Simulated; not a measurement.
Functionals compared on H on the 1x1 (111) surface of fcc Ag, one in a 2x2 cell, started at the site 'hollow Ag-Ag-Ag over Ag at depth 2.4 Å', in the program (plane waves, PAW). The structure was relaxed with PBE; the other rows are single points on it, each with its references at the same level. Cutoff 420 eV (500 eV for r2SCAN).

Model: 17-atom slab, 7.1 Å thick at the start under the adsorbate (thin: gaps and levels are the slab's own), 6x6x1 mesh, Fermi-Dirac 0.1 eV, dipole correction, 8 atoms held, the rest relaxed; start symmetry kept, larger cells not searched; no spin, no spin-orbit, no U, no dispersion correction. At the end it is bonded to 3 Ag. In PBE it is, or lies within 0.03 eV of, the lowest of the starts that converged. These notes are the PBE run's. Adsorption energies are against ½ H2(g). A negative adsorption energy means that the adsorbate is more stable on the surface than in its reference.

```
functional  adsorption energy (eV)  work function of the top face (eV)  change of the work function (eV)           rough cost of the single point
----------  ----------------------  ----------------------------------  --------------------------------  ---------------------------------------
PBE                           0.27                                4.52                              0.08                                        –
RPBE                          0.43                                4.34                              0.09           around 60 core-seconds (rough)
r2SCAN                        0.23                                4.49                              0.09  about 2.3 core-minutes (a rough figure)
```

The program is a quantum-chemistry and plane-wave code.
